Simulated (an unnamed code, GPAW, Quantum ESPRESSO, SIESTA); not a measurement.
## In3Ge (P6_3/mmc, 8 atoms in the cell) computed with different codes at matched settings

Self-consistent single point, at a second geometry (lattice scaled by 0.98). First geometry:

```xyz
8
Lattice="6.5654 0.0000 0.0000 -3.2827 5.6858 0.0000 0.0000 0.0000 5.2158" Properties=species:S:1:pos:R:3 pbc="T T T"
In     1.6877     0.9744     3.9118
In     1.5950     4.7114     1.3039
In     0.0000     1.9488     1.3039
In     3.2827     3.7371     3.9118
In     4.8777     0.9744     3.9118
In    -1.5950     4.7114     1.3039
Ge     3.2827     1.8953     1.3039
Ge     0.0000     3.7905     3.9118
```

Shared settings, as the unnamed code writes them: kpoints.mp_grid.grid = 3 3 4; scf.occupations.method = gaussian; scf.occupations.width = 0.2 eV. Potentials and cutoffs stand in the table.

```json
[
 {"code": "GPAW", "model": "PBEsol, GPAW PAW datasets PBEsol (made by gpaw-setup)", "ΔF from the first geometry (meV/atom)": "1.9", "pressure (GPa)": "1.65", "largest force (eV/Å)": "0.022", "cutoff": "550 eV"},
 {"code": "SIESTA", "model": "GGA PBEsol, numerical atomic orbitals TZP, PseudoDojo PBEsol standard norm-conserving potentials (rewritten from UPF to PSML)", "ΔF from the first geometry (meV/atom)": "4.9", "pressure (GPa)": "2.35", "largest force (eV/Å)": "0.017", "cutoff": "grid 350 Ry"},
 {"code": "unnamed code", "model": "PBEsol, PAW files made with PBE", "ΔF from the first geometry (meV/atom)": "4.5", "pressure (GPa)": "2.18", "largest force (eV/Å)": "0.026", "cutoff": "420 eV"},
 {"code": "Quantum ESPRESSO", "model": "PBEsol, GBRV 1.5 ultrasoft (PBESOL) pseudopotentials", "ΔF from the first geometry (meV/atom)": "4.5", "pressure (GPa)": "2.06", "largest force (eV/Å)": "0.024", "cutoff": "50 Ry"}
]
```

The spread over the programs that give each value: ΔF from the first geometry within 3.0 meV/atom; pressure within 0.70 GPa; largest force within 0.009 eV/Å.

SIESTA uses small atom-centred bases, whose incompleteness enters pressures, forces and empty levels differently from a plane-wave cutoff. The unnamed code's pressure is given at a fixed set of plane waves, as the other plane-wave codes print theirs.

The starting cell comes from a database of computed structures (which also holds hypothetical and non-ambient phases and stackings), without a prior relaxation at this level. Its lattice was rescaled by a random factor within 2.5 % of one. For this run, on top of that: lattice scaled by 0.98.

Left out of this page: Elk (not drawn, or without a comparable value); FLEUR (with a known weakness of the program).

Keys are those of the unnamed code.
